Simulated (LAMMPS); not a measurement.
LAMMPS 22 Jul 2025, classical MD, BKS: SiO2, 24000 atoms.

```text
units metal
atom_style charge
read_data unit.data
replicate 10 10 10
pair_style buck/coul/long 10.0
pair_coeff 1 1 0.0 1.0 0.0
pair_coeff 1 2 18003.7572 0.205205 133.5381
pair_coeff 2 2 1388.7730 0.362319 175.0
kspace_style pppm 0.0001
velocity all create 3000 4928 dist gaussian loop geom
fix 1 all nve
fix 2 all langevin 1500 1500 0.04 9876 zero yes
timestep 0.001
thermo 100
run 300
reset_timestep 0
write_restart start.rst
```

```text
read_restart start.rst
pair_style buck/coul/long 10.0
pair_coeff 1 1 0.0 1.0 0.0
pair_coeff 1 2 18003.7572 0.205205 133.5381
pair_coeff 2 2 1388.7730 0.362319 175.0
kspace_style pppm 0.0001
neighbor 2.0 bin
neigh_modify every 1 delay 0 check yes
fix 1 all nve
timestep 0.001
thermo_style custom step temp pe etotal press
thermo_modify format float %.10g
thermo 100
group probe id 1:48
dump probe probe custom 1000000 forces.txt id fx fy fz
dump_modify probe sort id format float %.8g
run 500
```

```bash
# ahead of the timed run: OMP_NUM_THREADS=1 mpirun -np 48 lmp -in in.warm -log none -nocite
OMP_NUM_THREADS=32 mpirun -np 1 lmp -sf omp -pk omp 32 -in in.lmp -log log.lammps -nocite
```

Hardware: Arm Neoverse V2, 96 cores on 1 socket, no SMT, 1 L3 cache group.

On 1 rank × 32 threads this takes 10 s. Wall times, medians of two to five repeats, each run alone on the node (launch to exit). Unless noted, each process is bound to its own block of adjacent cores. The times hold for this build (PyPI wheel: MPICH, OPENMP and OPT packages). Scratch files lie in a memory file system. A preparatory run goes ahead and isn't timed.

**Question.** What should be changed to get the same answer (within 1.0 meV/atom in energy, 10 meV/Å in forces on 48 atoms, 0.20 meV an atom in drift of the total energy) sooner? Keep to 32 cores.

**Answer.** Several could match; the one computed here: going from 1 rank × 32 threads to 32 ranks, one of the fastest of the measured ones that keep the result.

```diff
-OMP_NUM_THREADS=32 mpirun -np 1 lmp -sf omp -pk omp 32 -in in.lmp -log log.lammps -nocite
+OMP_NUM_THREADS=1 mpirun -np 32 lmp -sf omp -pk omp 1 -in in.lmp -log log.lammps -nocite
```

Time: 10 s to 2.1 s (4.9× as fast). The largest move is in long-range solver (Kspace): 8.7 s to 0.73 s. What the program resolved moves too: grid of ranks from 1 by 1 by 1 to 2 by 4 by 4. These two results differ by: energy equal as printed, forces on 48 atoms equal as printed, drift of the total energy equal as printed. Others tried: 32 ranks (2.1 s); 16 ranks × 2 threads, suffix = omp (2.4 s); 8 ranks × 4 threads, suffix = omp (3.1 s); 4 ranks × 8 threads, suffix = omp (4.3 s).
